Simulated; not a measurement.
Gd on the B site in zinc-blende BN: one set of geometries, relaxed with PBE, evaluated (PAW, plane waves to 420 eV, 500 eV under r2SCAN) with PBE, r2SCAN.

Details: 64-site cell; 2×2×2 shifted k-points; start: the B site; no Hubbard U; not converged in cell size; flagged in the runs: a doubtful potential alignment.

| quantity | PBE | r2SCAN |
|---|---|---|
| host gap (eV) | 4.46 | ? |
| neutral formation energy against alpha boron, hcp Gd, ferromagnetic (eV) | 11.07 | ? |
| largest moment on one atom at charge 0 (μB) | 6.50 | ? |

Given the lower rungs, what does r2SCAN give?


- host gap (eV), r2SCAN: 4.99
- neutral formation energy against alpha boron, hcp Gd, ferromagnetic (eV), r2SCAN: 10.98
- largest moment on one atom at charge 0 (μB), r2SCAN: 6.59

The program is a first-principles code.
